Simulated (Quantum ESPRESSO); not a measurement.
A self-consistent single point of AuBr (P1, 8 atoms in the cell) with Quantum ESPRESSO.

Computed with PBEsol, PseudoDojo standard norm-conserving (PBESOL) pseudopotentials (plane waves; Quantum ESPRESSO).

The change in words: atoms moved at random. Reference geometry:
```yaml
crystal:
  lattice:
    - [-3.58466, 3.58466, 4.58394]
    - [3.58466, -3.58466, 4.58394]
    - [3.58466, 3.58466, -4.58394]
  atoms:
    - { symbol: Au, position: [0.87500, 0.62500, 0.75000] }
    - { symbol: Au, position: [0.37500, 0.12500, 0.25000] }
    - { symbol: Au, position: [0.87500, 0.12500, 0.25000] }
    - { symbol: Au, position: [0.87500, 0.12500, 0.75000] }
    - { symbol: Br, position: [0.44733, 0.94733, 0.50000] }
    - { symbol: Br, position: [0.69733, 0.69733, 0.00000] }
    - { symbol: Br, position: [0.30267, 0.30267, 0.00000] }
    - { symbol: Br, position: [0.05267, 0.55267, 0.50000] }
```

Reference input (self-consistent single point, DFT, PBEsol, plane waves, PseudoDojo standard norm-conserving (PBESOL) pseudopotentials): ecutwfc = 80 Ry; occupations = fixed; potentials = {Au: Au.upf, Br: Br.upf}; K_POINTS = automatic 3 3 3 0 0 0; nbnd = 58; conv_thr = 1e-10 Ry; mixing_beta = 0.5. This run's input differs from it in these lines:

```diff
@@ -29,10 +29,10 @@
 ATOMIC_POSITIONS alat
-Au    0.262242805    0.524485610    0.503020080
-Au    0.000000000    0.262242805    0.167673360
-Au   -0.262242805    0.524485610    0.503020080
-Au    0.000000000    0.786728415    0.167673360
-Br    0.524485610    0.000000000    0.600042593
-Br    0.000000000    0.000000000    0.935389312
-Br    0.000000000    0.000000000    0.405997567
-Br    0.524485610    0.000000000    0.070650847
+Au    0.259520725    0.525573393    0.502770582
+Au   -0.010426774    0.256655984    0.166568057
+Au   -0.266073648    0.533769005    0.502872527
+Au    0.010568385    0.783629754    0.175504377
+Br    0.527543886   -0.004921249    0.591726665
+Br    0.002325569    0.003556012    0.936863497
+Br   -0.004502709   -0.003283804    0.409240369
+Br    0.530015786    0.002962295    0.067922466
 K_POINTS automatic
```

Output, abridged:

```
     Self-consistent Calculation

     iteration #  1     ecut=    80.00 Ry     beta= 0.50

---- Real-time Memory Report at c_bands before calling an iterative solver
           414 MiB given to the printing process from OS
           375 MiB allocation reported by mallinfo(arena+hblkhd)
------------------

     Threshold (ethr) on eigenvalues was too large:
     Diagonalizing with lowered threshold

---- Real-time Memory Report at c_bands before calling an iterative solver
           472 MiB given to the printing process from OS
           390 MiB allocation reported by mallinfo(arena+hblkhd)
------------------

   [... lines left out ...]

---- Real-time Memory Report at c_bands before calling an iterative solver
           521 MiB given to the printing process from OS
           473 MiB allocation reported by mallinfo(arena+hblkhd)
------------------

     total energy              =   -1305.10236759 Ry
     estimated scf accuracy    <          8.3E-10 Ry

     iteration # 11     ecut=    80.00 Ry     beta= 0.50

---- Real-time Memory Report at c_bands before calling an iterative solver
           526 MiB given to the printing process from OS
           473 MiB allocation reported by mallinfo(arena+hblkhd)
------------------
     End of self-consistent calculation

     highest occupied, lowest unoccupied level (ev):     6.1533    8.0147

!    total energy              =   -1305.10236759 Ry
     estimated scf accuracy    <          7.5E-11 Ry

     convergence has been achieved in  11 iterations

     Forces acting on atoms (cartesian axes, Ry/au):

     atom    1 type  1   force =     0.01780427    0.00277724   -0.01697794
     atom    2 type  1   force =     0.00398775    0.00580511   -0.00771053
     atom    3 type  1   force =     0.01850297   -0.00232001    0.01494472
     atom    4 type  1   force =    -0.00291062   -0.02156873   -0.01955420
     atom    5 type  2   force =    -0.00076913    0.00814669    0.03505618
     atom    6 type  2   force =    -0.01406310   -0.00040605    0.00120448
   [... lines left out ...]

     Total force =     0.065600     Total SCF correction =     0.000041

          total   stress  (Ry/bohr**3)                   (kbar)     P=      -15.85
  -0.00004968  -0.00000152  -0.00001847           -7.31       -0.22       -2.72
  -0.00000152  -0.00013404  -0.00000187           -0.22      -19.72       -0.28
  -0.00001847  -0.00000187  -0.00013949           -2.72       -0.28      -20.52

   JOB DONE.
```

The run converged in 11 iterations. Against the reference run the free energy rises by 10.3 meV/atom, the pressure goes from -1.33 to -1.58 GPa, the largest force goes from 0.204 to 0.926 eV/Å and the gap on the mesh goes from 1.925 to 1.861 eV. The full log also holds: “c_bands:  1 eigenvalues not converged”.

The starting cell comes from a database of computed structures (which also holds hypothetical and non-ambient phases and stackings), without a prior relaxation at this level. For this run, on top of that: atoms moved at random. Spin-orbit coupling is off.

Cost on one core of a shared machine: roughly 2 min.
